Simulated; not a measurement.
## CdSe: element substitutions

Consider CdSe in the zinc blende structure (space group F-43m, No. 216; a = 6.0818 Å).

Each row replaces one element on all its sites; cell and atoms are relaxed.

Levels (PAW): PBEsol (420 eV, no SOC); r2SCAN (500 eV, spin-orbit coupling left out).

Pressures by level, all at the geometries relaxed with PBEsol:

```json
[
 {"case": "base", "PBEsol": "0.0 GPa", "r2SCAN": "1.4 GPa"},
 {"case": "Se → Au", "PBEsol": "0.0 GPa", "r2SCAN": "1.1 GPa"},
 {"case": "Se → As", "PBEsol": "0.0 GPa", "r2SCAN": "1.4 GPa"}
]
```

Single points use the geometry relaxed with PBEsol. Their cutoffs differ, which shifts pressures a little. No phonon test of stability was made. As relaxed here, CdAu and CdAs are hypothetical phases, not in the database extracts checked. The final runs are not spin-polarised. An odd electron count without spin: CdAu and CdAs.
